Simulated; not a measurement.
## NbC: pressure series

Base system: NbC in the rock salt structure (space group Fm-3m, No. 225).

```yaml
crystal:
  lattice:
    - [0.00000, 2.24093, 2.24093]
    - [2.24093, 0.00000, 2.24093]
    - [2.24093, 2.24093, 0.00000]
  atoms:
    - { symbol: C, position: [0.00000, 0.00000, 0.00000] }
    - { symbol: Nb, position: [0.50000, 0.50000, 0.50000] }
```

Cell and atoms are relaxed at each pressure.

Computed with an electronic-structure code, r2SCAN, PAW, cutoff 500 eV, no spin-orbit coupling.

| P (GPa) | V (Å³/atom) |
|---|---|
| -2.00 | 11.327 |
| -1.00 | 11.290 |
| 1.79 | 11.190 |
| 4.18 | 11.107 |
| 9.00 | 10.950 |
| 18.00 | 10.684 |
| 30.00 | 10.373 |
| 44.99 | 10.039 |
| 59.99 | 9.750 |

Q: Fit a third-order Birch–Murnaghan equation of state.

A: Least squares on P(V) = (3B₀/2)[(V₀/V)^(7/3) − (V₀/V)^(5/3)]·[1 + (3/4)(B₀′ − 4)((V₀/V)^(2/3) − 1)] gives V₀ = 11.25 Å³/atom, B₀ = 311 GPa and B₀′ = 4.1.

Load acts through the strain it causes; cell and atoms are relaxed under it. No phonon test of stability was made. Competing high-pressure phases were not computed. All final runs are without spin polarisation. An odd electron count without spin: NbC.
